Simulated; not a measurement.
**Step by step: formation energy of AlN (wurtzite, P6₃mc) from the elements**

We look at the formation energy of AlN (wurtzite, P6₃mc) from the elements. Reaction: Al (fcc) + 1/2 N2 (gas) → AlN (wurtzite). A negative value means that the right-hand side lies lower. The value is per atom of the solid.

AlN (wurtzite, P6₃mc), 4 atoms in the cell; the lattice was held at the given values and only the atoms were relaxed. Conventional cell: a = 3.129 Å, b = 3.129 Å, c = 5.017 Å, α = 90.00°, β = 90.00°, γ = 120.00°.

Setting: static, neutral cells (PAW) whose structures rest at the PBE level. The program runs with its default PAW set. Other levels take these structures. The lattices are those relaxed with PBE or held as stated, so at other levels the solids can be strained, which adds to the spread. A dispersion term (D3(BJ), or D4 for r2SCAN) was computed beside these levels and is taken off wherever the name lacks it.

Total energies of the cells in eV, at zero smearing width. They compare only within one column; the weights balance every element.

| cell | atoms | weight | PBE | r2SCAN+D4 |
|---|---|---|---|---|
| AlN (wurtzite) | 4 | +1 | -1848.50793 | -1857.41035 |
| Al (fcc) | 1 | −2 | -537.50370 | -540.52430 |
| N2 (gas) | 2 | −1 | -768.02626 | -769.62015 |

PBE: (-1848.50793) − 2 × (-537.50370) − (-768.02626) = -5.474 eV; dividing by 4 atoms gives -1.37 eV/atom.

r2SCAN+D4: (-1857.41035) − 2 × (-540.52430) − (-769.62015) = -6.742 eV; dividing by 4 atoms gives -1.69 eV/atom.

What follows from the PBE value: A formula unit of AlN has 2 atoms, so it forms with -1.3686 × 2 = -2.737 eV, or -264.1 kJ/mol at 96.485 kJ/mol per eV.
